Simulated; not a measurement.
Consider a periodic stack without vacuum, fluorite (1 1 1) on zinc-blende GaAs (1 1 1) (film strained to the substrate, faces as cut): substrate slab As4Ga4, film Ca4F8, surface cells [[-1, 1], [-1, 0]] and [[1, 0], [0, 1]], film strained by +4.3 and +4.3 %, faces As/Ga and F/F as cut (like faces can put a slab off its formula). Its start:

```yaml
crystal:
  lattice:
    - [4.06280, -0.00001, 0.02962]
    - [2.03159, 3.51824, -0.03038]
    - [0.52802, 0.82440, 27.54590]
  atoms:
    - { symbol: As, position: [0.21152, 0.66285, 0.07813] }
    - { symbol: As, position: [0.35183, 0.84228, 0.16707] }
    - { symbol: As, position: [0.48482, 0.00526, 0.27670] }
    - { symbol: As, position: [0.82721, 0.31764, 0.40169] }
    - { symbol: Ga, position: [0.87944, 0.33473, 0.10974] }
    - { symbol: Ga, position: [0.14866, 0.67106, 0.24450] }
    - { symbol: Ga, position: [0.50724, 0.99224, 0.36695] }
    - { symbol: Ga, position: [0.32584, 0.71558, 0.47415] }
    - { symbol: Ca, position: [0.94346, 0.76173, 0.59912] }
    - { symbol: Ca, position: [0.26561, 0.07809, 0.70974] }
    - { symbol: Ca, position: [0.58743, 0.39486, 0.82061] }
    - { symbol: Ca, position: [0.90965, 0.71430, 0.93056] }
    - { symbol: F, position: [0.61911, 0.42679, 0.57080] }
    - { symbol: F, position: [0.27700, 0.08826, 0.62514] }
    - { symbol: F, position: [0.93608, 0.74851, 0.68184] }
    - { symbol: F, position: [0.59642, 0.40703, 0.73532] }
    - { symbol: F, position: [0.25696, 0.06584, 0.79311] }
    - { symbol: F, position: [0.91858, 0.72415, 0.84643] }
    - { symbol: F, position: [0.58007, 0.38390, 0.90304] }
    - { symbol: F, position: [0.24198, 0.04548, 0.95495] }
```

The start was prepared with a machine-learned potential, and the result is one local minimum, with the in-plane cell held and forces under 0.04 eV/Å; the GaAs slab, cut to leave weakly bound outer atoms, has rearranged and is far from bulk zinc-blende stacking, while the CaF2 film keeps its fluorite layers.

Level of theory: PBE (plane waves to 420 eV, PAW). Scalar-relativistic, without spin–orbit coupling; the runs are not spin-polarised; PBE gaps are too small against experiment. Its k-point mesh 7×7×1, Fermi–Dirac width 0.05 eV.

Problem. Predict the relaxed interface.

Solution. 
| Item | Result |
|---|---|
| interface area | 14.3 Å² |
| period | 27.37 Å |
| gaps between the outermost planes at the two interfaces | 2.86 and 2.96 Å |
| two interfaces | unlike, so that offsets are their mean |
